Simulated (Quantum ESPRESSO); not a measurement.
Output of a Quantum ESPRESSO run (abridged):

```
     file Cr.pbe-spn-rrkjus_psl.1.0.0.UPF: wavefunction(s)  3P renormalized
     Found identity + ( -0.5000 -0.5000 -0.5000) symmetry
     This is a supercell, fractional translations are disabled
     Message from routine setup:
     using ibrav=0 with symmetry is DISCOURAGED, use correct ibrav instead
     G-vector sticks info
     --------------------
     sticks:   dense  smooth     PW     G-vecs:    dense   smooth      PW
     Sum        1229     553    177                32531     9771    1743

     bravais-lattice index     =            0
     lattice parameter (alat)  =       5.5981  a.u.
     unit-cell volume          =     175.4339 (a.u.)^3
     number of atoms/cell      =            2
     number of atomic types    =            1
     number of electrons       =        28.00
     number of Kohn-Sham states=           18
     kinetic-energy cutoff     =      55.0000  Ry
     charge density cutoff     =     495.0000  Ry
     scf convergence threshold =      1.0E-11
     mixing beta               =       0.4000
     number of iterations used =            8  plain     mixing
     Exchange-correlation= PBE
                           (   1   4   3   4   0   0   0)

     crystal axes: (cart. coord. in units of alat)
               a(1) = (   1.000000   0.000000   0.000000 )
               a(2) = (   0.000000   1.000000   0.000000 )
               a(3) = (   0.000000   0.000000   1.000000 )

     reciprocal axes: (cart. coord. in units 2 pi/alat)
               b(1) = (  1.000000  0.000000  0.000000 )
               b(2) = (  0.000000  1.000000  0.000000 )
               b(3) = (  0.000000  0.000000  1.000000 )

     ./Cr.pbe-spn-rrkjus_psl.1.0.0.UPF
     Pseudo is Ultrasoft + core correction, Zval = 14.0
     Using radial grid of 1183 points,  6 beta functions with:
     Q(r) pseudized with 0 coefficients

     atomic species   valence    mass     pseudopotential
     Cr               14.00    51.99610     Cr( 1.00)

     Starting magnetic structure
     atomic species   magnetization
     Cr              0.214

     48 Sym. Ops., with inversion, found

   Cartesian axes

     site n.     atom                  positions (alat units)
         1        Cr     tau(   1) = (   0.0000000   0.0000000   0.0000000  )
         2        Cr     tau(   2) = (   0.5000000   0.5000000   0.5000000  )

   Crystallographic axes

     site n.     atom                  positions (cryst. coord.)
         1        Cr     tau(   1) = (  0.0000000  0.0000000  0.0000000  )
         2        Cr     tau(   2) = (  0.5000000  0.5000000  0.5000000  )

     number of k points=    35  Marzari-Vanderbilt smearing, width (Ry)=  0.0147
                       cart. coord. in units 2pi/alat
        k(    1) = (   0.0000000   0.0000000   0.0000000), wk =   0.0013717
        k(    2) = (   0.0000000   0.0000000   0.1111111), wk =   0.0082305
        k(    3) = (   0.0000000   0.0000000   0.2222222), wk =   0.0082305
   [... 32 lines left out ...]

     Dense  grid:    32531 G-vectors     FFT dimensions: (  40,  40,  40)

     Smooth grid:     9771 G-vectors     FFT dimensions: (  27,  27,  27)

     Initial potential from superposition of free atoms

     starting charge      27.9985, renormalised to      28.0000
     Self-consistent Calculation

     iteration #  1     ecut=    55.00 Ry     beta= 0.40
     Davidson diagonalization with overlap

---- Real-time Memory Report at c_bands before calling an iterative solver
           146 MiB given to the printing process from OS
            49 MiB allocation reported by mallinfo(arena+hblkhd)
------------------
     ethr =  1.00E-02,  avg # of iterations =  2.5

     Threshold (ethr) on eigenvalues was too large:
     Diagonalizing with lowered threshold

     Davidson diagonalization with overlap

---- Real-time Memory Report at c_bands before calling an iterative solver
           175 MiB given to the printing process from OS
            58 MiB allocation reported by mallinfo(arena+hblkhd)
------------------
     ethr =  6.35E-04,  avg # of iterations =  3.1

     total energy              =    -349.82113226 Ry
     estimated scf accuracy    <       0.22990718 Ry

     total magnetization       =     2.76 Bohr mag/cell
     absolute magnetization    =     2.76 Bohr mag/cell

   [... lines left out ...]

---- Real-time Memory Report at c_bands before calling an iterative solver
           185 MiB given to the printing process from OS
            69 MiB allocation reported by mallinfo(arena+hblkhd)
------------------
     ethr =  7.21E-13,  avg # of iterations =  5.6

     total energy              =    -349.96003733 Ry
     estimated scf accuracy    <          4.8E-10 Ry

     total magnetization       =     0.00 Bohr mag/cell
     absolute magnetization    =     0.00 Bohr mag/cell

     iteration # 25     ecut=    55.00 Ry     beta= 0.40
     Davidson diagonalization with overlap

---- Real-time Memory Report at c_bands before calling an iterative solver
           185 MiB given to the printing process from OS
            69 MiB allocation reported by mallinfo(arena+hblkhd)
------------------
     ethr =  7.21E-13,  avg # of iterations =  2.2

     Magnetic moment per site  (integrated on atomic sphere of radius R)
     atom   1 (R=0.357)  charge= 12.3036  magn= -0.0000
     atom   2 (R=0.357)  charge= 12.3036  magn=  0.0000
     End of self-consistent calculation

 ------ SPIN UP ------------

          k = 0.0000 0.0000 0.0000 (  1213 PWs)   bands (ev):

   -54.8965 -54.6748 -26.2622 -26.2622 -26.2622 -25.8198 -25.8198 -25.8198
     9.5368  13.3417  13.3417  16.2404  16.2404  16.2404  18.0035  18.0035
    19.1070  19.1070

     occupation numbers
     1.0000   1.0000   1.0000   1.0000   1.0000   1.0000   1.0000   1.0000
     1.0000   1.0000   1.0000   1.0000   1.0000   1.0000   0.0000   0.0000
     0.0000   0.0000

          k = 0.0000 0.0000 0.1111 (  1213 PWs)   bands (ev):

   -54.8888 -54.6804 -26.2617 -26.2481 -26.2481 -25.8465 -25.8324 -25.8324
     9.7816  13.4613  13.4652  16.2310  16.2310  16.3194  17.8466  18.0624
    18.8197  18.8197

     occupation numbers
     1.0000   1.0000   1.0000   1.0000   1.0000   1.0000   1.0000   1.0000
     1.0000   1.0000   1.0000   1.0000   1.0000   1.0001   0.0000   0.0000
     0.0000   0.0000

   [... 33 blocks of this kind left out ...]

 ------ SPIN DOWN ----------

          k = 0.0000 0.0000 0.0000 (  1213 PWs)   bands (ev):

   -54.8965 -54.6748 -26.2622 -26.2622 -26.2622 -25.8198 -25.8198 -25.8198
     9.5368  13.3417  13.3417  16.2404  16.2404  16.2404  18.0035  18.0035
    19.1070  19.1070

     occupation numbers
     1.0000   1.0000   1.0000   1.0000   1.0000   1.0000   1.0000   1.0000
     1.0000   1.0000   1.0000   1.0000   1.0000   1.0000   0.0000   0.0000
     0.0000   0.0000

          k = 0.0000 0.0000 0.1111 (  1213 PWs)   bands (ev):

   -54.8888 -54.6804 -26.2617 -26.2481 -26.2481 -25.8465 -25.8324 -25.8324
     9.7816  13.4613  13.4652  16.2310  16.2310  16.3194  17.8466  18.0623
    18.8197  18.8197

     occupation numbers
     1.0000   1.0000   1.0000   1.0000   1.0000   1.0000   1.0000   1.0000
     1.0000   1.0000   1.0000   1.0000   1.0000   1.0001   0.0000   0.0000
     0.0000   0.0000

   [... 33 blocks of this kind left out ...]

     the Fermi energy is    17.0297 ev

!    total energy              =    -349.96003733 Ry
     estimated scf accuracy    <          6.0E-12 Ry
     smearing contrib. (-TS)   =      -0.00096917 Ry
     internal energy E=F+TS    =    -349.95906816 Ry

     The total energy is F=E-TS. E is the sum of the following terms:
     one-electron contribution =    -128.40767689 Ry
     hartree contribution      =      77.62460407 Ry
     xc contribution           =     -44.34156308 Ry
     ewald contribution        =    -254.83443225 Ry

     total magnetization       =     0.00 Bohr mag/cell
     absolute magnetization    =     0.00 Bohr mag/cell

     convergence has been achieved in  25 iterations

     Forces acting on atoms (cartesian axes, Ry/au):

     atom    1 type  1   force =     0.00000000    0.00000000    0.00000000
     atom    2 type  1   force =     0.00000000    0.00000000    0.00000000

     Total force =     0.000000     Total SCF correction =     0.000000

          total   stress  (Ry/bohr**3)                   (kbar)     P=     -241.14
  -0.00163920   0.00000000   0.00000000         -241.14        0.00        0.00
   0.00000000  -0.00163920   0.00000000            0.00     -241.14        0.00
   0.00000000   0.00000000  -0.00163920            0.00        0.00     -241.14

   JOB DONE.
```

Q: What input produced this log?

A: Other spellings and defaults could give the same log, and not every line can be read from it. The input that was run (DFT, PBE, plane waves, PSlibrary ultrasoft (PBE) pseudopotentials):

```fortran
&CONTROL
 calculation = 'scf'
 outdir = './tmp'
 pseudo_dir = './'
 verbosity = 'high'
 tprnfor = .true.
 tstress = .true.
/
&SYSTEM
 ibrav = 0
 nat = 2
 ntyp = 1
 ecutwfc = 55
 ecutrho = 495
 occupations = 'smearing'
 smearing = 'marzari-vanderbilt'
 degauss = 0.0147
 nspin = 2
 starting_magnetization(1) = 0.214
/
&ELECTRONS
 conv_thr = 1.0e-11
 mixing_beta = 0.4
/
ATOMIC_SPECIES
Cr    51.9961  Cr.pbe-spn-rrkjus_psl.1.0.0.UPF
CELL_PARAMETERS {angstrom}
   2.962368000     0.000000000     0.000000000
   0.000000000     2.962368000     0.000000000
   0.000000000     0.000000000     2.962368000
ATOMIC_POSITIONS {crystal}
Cr    0.000000000    0.000000000    0.000000000
Cr    0.500000000    0.500000000    0.500000000
K_POINTS {automatic}
9 9 9  0 0 0
```

The starting cell comes from a database of computed structures (which also holds hypothetical and non-ambient phases and stackings), without a prior relaxation at this level. Its lattice was rescaled by a random factor within 2.5 % of one. The starting moments vanished: the run ended non-magnetic, which need not be the lowest state. With a pressure of about -24 GPa the cell is away from its equilibrium volume at this level.
